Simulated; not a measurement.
## CrPdO2 (space group R-3m, No. 166; ferromagnetic)

CrPdO2 is modelled in the trigonal space group R-3m, hexagonal axes (No. 166), Pearson symbol hR4. Conventional cell: a = 2.9473 Å, b = 2.9473 Å, c = 17.9156 Å, α = 90.00°, β = 90.00°, γ = 120.00°. Cr on 3b is surrounded by 6 O at 1.974 Å (octahedral). Pd on 3a has 2 O at 1.986 Å (linear). O on 6c is coordinated by 3 Cr at 1.974 Å and 1 Pd at 1.986 Å (tetrahedral). (Neighbours: up to the widest gap in distance over summed covalent radii, below 1.35, at either atom; cation-cation and far metal-metal contacts left out.)
(The calculation used a cell of 4 atoms; values per cell refer to that cell.)

Computed with PBEsol+U (U_eff on d states: Cr 3.70 eV), spin-orbit coupling left out. k-mesh 17×17×17 (Γ-centred); smearing 0.05 eV (Fermi–Dirac).

| Quantity | Result |
|---|---|
| Volume per atom | 11.23 Å³ |
| Density | 7.04 g/cm³ |
| Band gap | zero |
| Magnetic state | ferromagnetic |
| Total energy | -2843.922 eV/atom (σ→0; compares only within this code and set-up) |

Ferromagnetic order is imposed by the cell, which holds one Cr atom, and was not checked against other starts; real PdCrO2 orders at low temperature as a non-collinear 120° antiferromagnet. Relaxations can't break the symmetry they start with, and stability was not tested.
